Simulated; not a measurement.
Start from Na in the bcc (W type) structure (space group Im-3m, No. 229; a = 4.173 Å; relaxed with 0.1 eV smearing). Axes: x, y, z lie along the cube axes.

Calculations: DFT with PBEsol, PAW potentials and a 420 eV plane-wave cutoff, no spin-orbit coupling.

Strains are applied to the cell and any free atomic positions relax.

One change was made to it. Results:

The shortest interatomic distance shrinks by 0.7 pm, from 361.4 pm to 360.7 pm; the energy is nearly the same.

Task: Which of these changes matches the shifts?
(A) tensor shear ε_xy = +1.71 %
(B) tensor shear ε_xy = +0.29 %
(C) tensor shear ε_xy = +1.43 %

Result: B, tensor shear ε_xy = +0.29 %. For comparison, the shortest interatomic distance in the other runs: tensor shear ε_xy = +1.71 % gives 357.3 pm; tensor shear ε_xy = +1.43 % gives 358.0 pm.

Whether these cells are dynamically stable was not tested.
